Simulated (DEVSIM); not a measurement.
Device: abrupt GaP n-p junction, at 250 K.

```tsv
layer (left to right)	material	thickness (μm)	Nd (cm⁻³)	Na (cm⁻³)	τn (s)	τp (s)
1	GaP	73.0	1.9e18	-	2.5e-6	2.5e-6
2	GaP	3.30	-	1.1e15	2.5e-6	2.5e-6
```

Left contact: ohmic. Right contact: ohmic. Voltage is applied to the left contact. Recombination: SRH at mid-gap. Mobility is μmin + (μ − μmin)/(1 + (N/Nref)^α).

This is a model device: material constants are rounded textbook-type values typed into the input, and sizes, dopings and lifetimes were drawn at random. Values at 300 K; Nc and Nv go as T^1.5, mobilities as T to minus their exponent, the gap by Varshni's rule with the affinity fixed.

```
parameter             GaP
----------------  -------
gap (eV)             2.26
affinity (eV)         3.8
permittivity         11.1
Nc (cm⁻³)          1.8e19
Nv (cm⁻³)          1.9e19
μn (cm²/Vs)           250
μp (cm²/Vs)           150
μn,min                 10
μp,min                 10
Nref,n             4.4e18
Nref,p               1e18
αn                    0.8
αp                   0.85
T exponent of μn      1.6
T exponent of μp     1.98
Varshni α (eV/K)  0.00058
Varshni β (K)         372
```

Model (solved in DEVSIM): 1D drift-diffusion, Boltzmann statistics, complete ionisation; no tunnelling, impact ionisation, image-force lowering or self-heating.

Tabulate band edges, carrier densities and field at 5.0 V on the left contact.

Energies count from the Fermi level of the right contact; mesh points crowd at the junctions.

```tsv
x (μm)	Ec (eV)	Ev (eV)	n (cm⁻³)	p (cm⁻³)	field (V/cm)
0.000	-4.957	-7.237	1.9e18	< 1e2	≈ 0
0.04258	-4.957	-7.237	1.9e18	< 1e2	≈ 0
0.1606	-4.957	-7.237	1.9e18	< 1e2	≈ 0
0.4880	-4.957	-7.237	1.9e18	< 1e2	≈ 0
1.944	-4.957	-7.237	1.9e18	< 1e2	≈ 0
5.432	-4.957	-7.237	1.9e18	< 1e2	≈ 0
15.10	-4.957	-7.237	1.9e18	< 1e2	≈ 0
49.71	-4.957	-7.237	1.9e18	< 1e2	≈ 0
64.61	-4.957	-7.237	1.9e18	< 1e2	≈ 0
69.86	-4.957	-7.237	1.9e18	< 1e2	≈ 0
71.89	-4.957	-7.237	1.9e18	< 1e2	≈ 0
72.73	-4.957	-7.237	1.9e18	< 1e2	≈ 0
72.92	-4.957	-7.237	1.9e18	< 1e2	≈ 0
72.98	-4.957	-7.237	1.9e18	< 1e2	570
73.03	-4.758	-7.037	1.8e14	< 1e2	49000
73.13	-4.281	-6.560	44000	< 1e2	48000
73.40	-3.066	-5.345	< 1e2	< 1e2	43000
74.13	-0.404	-2.683	< 1e2	< 1e2	30000
75.66	2.040	-0.239	< 1e2	2.2e14	2500
76.08	2.074	-0.205	< 1e2	1.1e15	91
76.23	2.075	-0.204	< 1e2	1.1e15	29
76.30	2.075	-0.204	< 1e2	1.1e15	25
```
